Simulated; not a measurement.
Consider GaN in the zinc blende structure (space group F-43m, No. 216).

```
GaN
1.0
    0.00000     2.27425     2.27425
    2.27425     0.00000     2.27425
    2.27425     2.27425     0.00000
Ga N
1 1
Direct
  0.00000   0.00000   0.00000
  0.25000   0.25000   0.25000
```

Cartesian axes are those of the cell as printed.

Calculations: plane-wave PAW DFT at the PBE level (unnamed code 420 eV), without spin-orbit coupling.

Strains are applied to the cell and any free atomic positions relax.

One change was made to it. Results:

```csv
quantity,base,after
energy relative to the base (free energy F),0 meV/atom,+6.3 meV/atom
band gap,1.54 eV,1.41 eV
```

Problem. Which of these changes matches the shifts?
(A) tensor shear ε_xy = +0.57 %
(B) tensor shear ε_xy = +2.00 %
(C) tensor shear ε_xy = +1.71 %
(D) tensor shear ε_xy = +0.86 %
(E) tensor shear ε_xy = +1.14 %

Solution. C, tensor shear ε_xy = +1.71 %. For comparison, the energy relative to the base in the other runs: tensor shear ε_xy = +2.00 % gives +8.5 meV/atom; tensor shear ε_xy = +1.14 % gives +2.8 meV/atom; tensor shear ε_xy = +0.86 % gives +1.6 meV/atom; tensor shear ε_xy = +0.57 % gives +0.7 meV/atom.

Gaps are read on the SCF mesh and a high-symmetry path. No phonon test of stability was made. This is not the structure that GaN has at room temperature and ambient pressure.
